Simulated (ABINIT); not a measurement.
## A short convergence ladder for NiO (R3m, 4 atoms in the cell)

```
NiO
1.0
    4.15910     2.07955     2.07955
    2.07955     4.15910     2.07955
    2.07955     2.07955     4.15910
Ni O
2 2
Cartesian
  0.02886   0.02886   0.02886
  4.15910   4.15910   4.15910
  2.07955   2.07955   2.07955
  6.23865   6.23865   6.23865
```
Moments meant for the start (each program seeds them in its own way; μB, in the order of the atoms Ni Ni O O): 2.0 -2.0 0.0 0.0.

Base method: PBEsol, PAW (JTH v2.0 PBE PAW, files made for PBE) (plane waves; ABINIT).

Base settings: pseudos = [Ni.GGA_PBE-JTH.xml, O.GGA_PBE-JTH.xml]; ecut = 60 Ry; pawecutdg = 120 Ry; pawxcdev = 0; ixc = -116133; nsppol = 2; occopt = 3; tsmear = 0.00036749 Ha; ngkpt = 4 4 4; nshiftk = 1.

The count of work is k-points × plane waves × bands × iterations; it is no time. Core times come from one kind of shared machine, to one figure; runs under 30 s give none.

**The k-point mesh**

Only quantities that move along the ladder and can be compared are tabulated.

| ngkpt | free energy less the last step's (meV/atom) | pressure (GPa) | largest difference of a force vector from the last step's (eV/Å) | gap on the mesh (eV) | count of work / last | core time / last (rough) |
|---|---|---|---|---|---|---|
| 2 2 2 | 75.13 | -14.80 | 0.099 | 1.346 | 0.062 | 0.3 |
| 3 3 3 | -6.00 | -14.35 | 0.026 | 1.148 | 0.17 | 0.4 |
| 4 4 4 | 10.82 | -13.40 | 0.027 | 0.765 | 0.39 | 0.7 |
| 6 6 6 | 0.00 | -14.00 | 0.000 | 0.821 | 1.0 | 1 |

Coarsest ngkpt that holds the free energy within 5 meV/atom: not settled: the last two steps still differ by 11 meV/atom, over half the tolerance, so the ladder does not show it.

Coarsest ngkpt that holds the forces within 0.02 eV/Å: not settled: the last two steps still differ by 0.027 eV/Å, over half the tolerance, so the ladder does not show it.

Coarsest ngkpt that holds the pressure within 0.5 GPa: not settled: the last two steps still differ by 0.60 GPa, over half the tolerance, so the ladder does not show it.

The gap on the mesh falls up to 4 4 4 and then rises a little at 6 6 6. It depends on which k-points the mesh holds, so it is no smooth measure of convergence.

On the base run: the starting cell has typed, rounded lattice constants, without a prior relaxation at this level. Its lattice was rescaled by up to half a per cent. One atom was moved a little off its site on purpose. The magnetic order is the one reached from the typed start; others were not searched systematically. The potentials were made for another functional than the one used. In the base run, with a pressure of about -13 GPa the cell is away from its equilibrium volume at this level.
